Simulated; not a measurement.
Consider CdGa$_{2}$Se$_{4}$ (space group I-4, No. 82; a = 5.7263 Å, c = 10.7810 Å). Axes: x, y, z lie along a, b, c of the conventional cell.

Level of theory: PBEsol/PAW, no spin-orbit coupling.

One thing is altered: the cell is stretched by 1.50 % along z with no lateral relaxation, atoms relaxed at fixed cell.

Task: Predict the stress tensor and what it implies for the stiffness.

Result: Stress of the strained cell less that of the base (GPa, compression positive):
```
  -0.44    0.00    0.00
   0.00   -0.44    0.00
   0.00    0.00   -0.80
```

Then −Δσ_ii/ε with ε = 0.0150 gives secant stiffness values (nonlinear terms included at this strain): C33 ≈ 53 GPa, C13 ≈ 29 GPa and C23 ≈ 29 GPa.

No phonon test of stability was made.
